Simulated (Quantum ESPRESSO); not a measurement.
# Worked example: self-consistent single point of ZnS (F-43m, 2 atoms in the cell) in Quantum ESPRESSO

Level of theory: PBE, PseudoDojo standard norm-conserving (PBE) pseudopotentials (plane waves; Quantum ESPRESSO).

Input as run:

```fortran
&control
 calculation = 'scf'
 prefix = 'scf'
 outdir = './tmp'
 pseudo_dir = './'
 tprnfor = .true.
 tstress = .true.
/
&system
 ibrav = 0
 nat = 2
 ntyp = 2
 ecutwfc = 85
 occupations = 'smearing'
 smearing = 'fermi-dirac'
 degauss = 0.00147
/
&electrons
 conv_thr = 1.0d-9
/
ATOMIC_SPECIES
Zn    65.3800  Zn.upf
S     32.0600  S.upf
ATOMIC_POSITIONS angstrom
Zn    0.000000000    0.000000000    0.000000000
S     1.359262500    1.359262500    1.359262500
K_POINTS automatic
8 8 8  0 0 0
CELL_PARAMETERS angstrom
   0.000000000     2.718525000     2.718525000
   2.718525000     0.000000000     2.718525000
   2.718525000     2.718525000     0.000000000
```

Output, abridged:

```
     Message from routine setup:
     using ibrav=0 with symmetry is DISCOURAGED, use correct ibrav instead
     G-vector sticks info
     --------------------
     sticks:   dense  smooth     PW     G-vecs:    dense   smooth      PW
     Sum        1237    1237    367                28763    28763    4621

     bravais-lattice index     =            0
     lattice parameter (alat)  =       7.2652  a.u.
     unit-cell volume          =     271.1606 (a.u.)^3
     number of atoms/cell      =            2
     number of atomic types    =            2
     number of electrons       =        26.00
     number of Kohn-Sham states=           17
     kinetic-energy cutoff     =      85.0000  Ry
     charge density cutoff     =     340.0000  Ry
     scf convergence threshold =      1.0E-09
     mixing beta               =       0.7000
     number of iterations used =            8  plain     mixing
     Exchange-correlation= PBE
                           (   1   4   3   4   0   0   0)

     crystal axes: (cart. coord. in units of alat)
               a(1) = (   0.000000   0.707107   0.707107 )
               a(2) = (   0.707107   0.000000   0.707107 )
               a(3) = (   0.707107   0.707107   0.000000 )

     reciprocal axes: (cart. coord. in units 2 pi/alat)
               b(1) = ( -0.707107  0.707107  0.707107 )
               b(2) = (  0.707107 -0.707107  0.707107 )
               b(3) = (  0.707107  0.707107 -0.707107 )

     ./Zn.upf
     Pseudo is Norm-conserving + core correction, Zval = 20.0
     Using radial grid of 1326 points,  6 beta functions with:

     ./S.upf
     Pseudo is Norm-conserving + core correction, Zval =  6.0
     Using radial grid of 1148 points,  6 beta functions with:

     atomic species   valence    mass     pseudopotential
     Zn               20.00    65.38000     Zn( 1.00)
     S                 6.00    32.06000     S ( 1.00)

     24 Sym. Ops. (no inversion) found

   Cartesian axes

     site n.     atom                  positions (alat units)
         1        Zn     tau(   1) = (   0.0000000   0.0000000   0.0000000  )
         2        S      tau(   2) = (   0.3535534   0.3535534   0.3535534  )

     number of k points=    29  Fermi-Dirac smearing, width (Ry)=  0.0015
                       cart. coord. in units 2pi/alat
        k(    1) = (   0.0000000   0.0000000   0.0000000), wk =   0.0039062
        k(    2) = (   0.0883883   0.0883883  -0.0883883), wk =   0.0312500
        k(    3) = (   0.1767767   0.1767767  -0.1767767), wk =   0.0312500
   [... 26 lines left out ...]

     Dense  grid:    28763 G-vectors     FFT dimensions: (  45,  45,  45)

     Initial potential from superposition of free atoms

     starting charge      25.9998, renormalised to      26.0000

     Self-consistent Calculation

     iteration #  1     ecut=    85.00 Ry     beta= 0.70
     Davidson diagonalization with overlap
     ethr =  1.00E-02,  avg # of iterations =  5.2

     Threshold (ethr) on eigenvalues was too large:
     Diagonalizing with lowered threshold

     Davidson diagonalization with overlap
     ethr =  3.87E-04,  avg # of iterations =  1.5

     total energy              =    -440.17333585 Ry
     estimated scf accuracy    <       0.09953928 Ry

     iteration #  2     ecut=    85.00 Ry     beta= 0.70
     Davidson diagonalization with overlap
     ethr =  3.83E-04,  avg # of iterations =  2.1

     total energy              =    -440.20191587 Ry
     estimated scf accuracy    <       0.04824276 Ry

     iteration #  3     ecut=    85.00 Ry     beta= 0.70
     Davidson diagonalization with overlap
     ethr =  1.86E-04,  avg # of iterations =  2.0

     total energy              =    -440.21206211 Ry
     estimated scf accuracy    <       0.00050095 Ry

   [... 3 blocks of this kind left out ...]

     iteration #  7     ecut=    85.00 Ry     beta= 0.70
     Davidson diagonalization with overlap
     ethr =  4.79E-10,  avg # of iterations =  2.4

     total energy              =    -440.21216395 Ry
     estimated scf accuracy    <       0.00000002 Ry

     iteration #  8     ecut=    85.00 Ry     beta= 0.70
     Davidson diagonalization with overlap
     ethr =  8.42E-11,  avg # of iterations =  2.0

     End of self-consistent calculation

          k = 0.0000 0.0000 0.0000 (  3647 PWs)   bands (ev):

  -117.8123 -71.9730 -71.9730 -71.9730  -5.9714   0.7737   0.7737   0.7737
     1.2480   1.2480   7.0392   7.0392   7.0392   9.0734  13.4315  13.4315
    13.4315

          k = 0.0884 0.0884-0.0884 (  3605 PWs)   bands (ev):

  -117.8123 -71.9731 -71.9731 -71.9731  -5.8584   0.7766   0.7939   0.7939
     1.2465   1.2465   5.9379   6.8971   6.8971   9.8959  13.3276  13.6776
    13.6776

   [... 27 blocks of this kind left out ...]

     the Fermi energy is     8.3513 ev

!    total energy              =    -440.21216395 Ry
     estimated scf accuracy    <          7.4E-11 Ry
     smearing contrib. (-TS)   =       0.00000000 Ry
     internal energy E=F+TS    =    -440.21216395 Ry

     The total energy is F=E-TS. E is the sum of the following terms:
     one-electron contribution =    -361.15784554 Ry
     hartree contribution      =     185.48974866 Ry
     xc contribution           =     -51.25320706 Ry
     ewald contribution        =    -213.29086000 Ry

     convergence has been achieved in   8 iterations

     Forces acting on atoms (cartesian axes, Ry/au):

     atom    1 type  1   force =     0.00000000   -0.00000000    0.00000000
     atom    2 type  2   force =     0.00000000    0.00000000   -0.00000000

     Total force =     0.000000     Total SCF correction =     0.000000

          total   stress  (Ry/bohr**3)                   (kbar)     P=        2.29
   0.00001560   0.00000000   0.00000000            2.29        0.00        0.00
   0.00000000   0.00001560  -0.00000000            0.00        2.29       -0.00
   0.00000000  -0.00000000   0.00001560            0.00       -0.00        2.29

   JOB DONE.
```

The run converged in 8 iterations.

The starting cell has typed, rounded lattice constants, without a prior relaxation at this level. Its lattice was rescaled by up to half a per cent.

Cost on one core of a shared machine: roughly 30 s.
